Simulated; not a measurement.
**OH on the 1x1 (101) surface of tetragonal ZrO2 (a metastable polymorph) (cut with top plane O), one in a 2x1 cell, started at the site 'over O at depth 1.5 Å'**

Host crystal: tetragonal ZrO2, with a band gap (PBE, scalar-relativistic without spin-orbit coupling).

All values below come from r2SCAN, at the PBE geometry and the start's symmetry (plane waves to 500 eV, PAW).

Set-up: 38 atoms, 7.6 Å thick at the start under the adsorbate (thin: gaps and levels are the slab's own); mesh 3x3x1; 0.01 eV smearing; dipole correction on; single point; no symmetry held, on the structure that PBE left; spin-polarised, ending with about 1.0 μB a cell; orders that need a larger cell were not tried, no spin-orbit, no U, no dispersion correction. The program's check for a lower electronic state was not made. At the end it is bonded to Zr. In PBE it is, or lies within 0.03 eV of, the lowest of the starts that converged; the order may differ at this level.

```json
{
 "adsorption energy against H2O(g) − ½ H2(g) at the same level": "29.3 kcal/mol",
 "change_of_the_step_from_the_bottom_to_the_top_vacuum_level_against_the_clean_slab": "-0.094 eV",
 "height of the binding atom over the mean of the host atoms within 0.3 Å of the top one": "1.064 Å",
 "magnetic_moment_of_the_cell": "1.00 μB",
 "nearest_host_atoms_of_the_binding_atom": "Zr at 2.08 Å, O at 2.31 Å, O at 2.94 Å",
 "note": "in the relaxation the adsorbate left its starting site by 1.6 Å",
 "cost": "around 6 core-minutes (rough)"
}
```

A negative adsorption energy means that the adsorbate is more stable on the surface than in its reference.
